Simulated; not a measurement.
V_Ti in TiSi2 (Fddd) (start: the Ti site; 48-site cell, 4×5×4 shifted sampling), charge 0. Calculation: PBE, PAW (plane waves to 420 eV).

| Property | Result |
|---|---|
| total energy of the defect cell | -57863.9053 eV |
| total energy of the perfect cell | -60367.4394 eV |
| μ(Ti) in hcp Ti, atoms added −1 | -2499.6684 eV |
| Δμ(Ti), Ti-rich | 0.000 eV |

### Question
Work out the formation energy.

### Answer
E_f = E(defect) − E(perfect) − Σ n μ = 2503.534 − (2499.668) = 3.87 eV.
